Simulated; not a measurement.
Start from BaTiO3 in the cubic perovskite structure (space group Pm-3m, No. 221; a = 3.970 Å). Axes: x, y, z lie along the cube axes.

All numbers come from Kohn–Sham DFT with the PBEsol functional, run with PAW and 420 eV plane waves, without spin-orbit coupling.

One thing is altered: the cell is scaled by 1.0240 in all directions, atoms relaxed at fixed cell.

Predict the stress tensor and what it implies for the stiffness.

Stress of the strained cell less that of the base (GPa, compression positive):
```
 -10.92    0.00    0.00
   0.00  -10.92    0.00
   0.00    0.00  -10.92
```

Then B = −ΔP/(ΔV/V₀) with ΔV/V₀ = 0.0737 gives secant stiffness values (nonlinear terms included at this strain): B ≈ 148 GPa.

As a check, the harmonic strain energy −½ V₀ Δσ:ε is 31 meV/atom; the computed energy rise is 34 meV/atom.

No phonon test of stability was made. All final runs are without spin polarisation. Many cubic perovskites are stable only at high temperature; tilts and polar distortions were not tested. This is not the structure that BaTiO3 has at room temperature and ambient pressure.
